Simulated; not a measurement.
System: interstitial P in silicon strained by -1.5 % along x and y, z held (charge state -1). Calculation: PBE, PAW (plane waves to 420 eV).

Settings: 64 host sites, the strained lattice (strain from the relaxed PBE one, atoms relaxed), a 2×2×2 k-point mesh shifted by half a step, smearing 0.01 eV, spin-restricted, no image-charge correction. Energies are static. The charge state is imposed; whether it is stable for some Fermi level was not computed. Sites that were not tried may lie lower.

The step: one P atom jumps by itself; the atom moves 1.29 Å along (-0.01, 0.17, 0.17) of the unit cell; the moving atom starts with neighbours 2 Si at 2.18, 2 Si at 2.57, 2 Si at 2.79 Å and ends with 2 Si at 2.18, 2 Si at 2.54, Si at 2.82 Å. On the band's own sampling the forward barrier is 0.10 eV. Harmonic modes of the moving P atom alone, all others held, come from finite differences of 0.015 Å. The saddle point's order was not checked.

Question: Which three frequencies does the atom have at the start and at the saddle point?

Answer: start 4.0, 9.0, 12.2 THz; saddle point 2.8i, 9.0 and 12.6 THz.

Question: What attempt frequency and zero-point change of the barrier follow from these modes alone, and what classical rate at 300 K?

Answer: ν = (4.0 × 9.0 × 12.2) / (9.0 × 12.6) ≈ 3.9 THz. The zero-point energy changes the barrier by h/2 × (21.6 − 25.2) THz = -0.008 eV. The classical rate is ν exp(−0.10/0.0259) ≈ 8e10 s⁻¹. One atom's modes give a rough prefactor, not that of the whole cell.
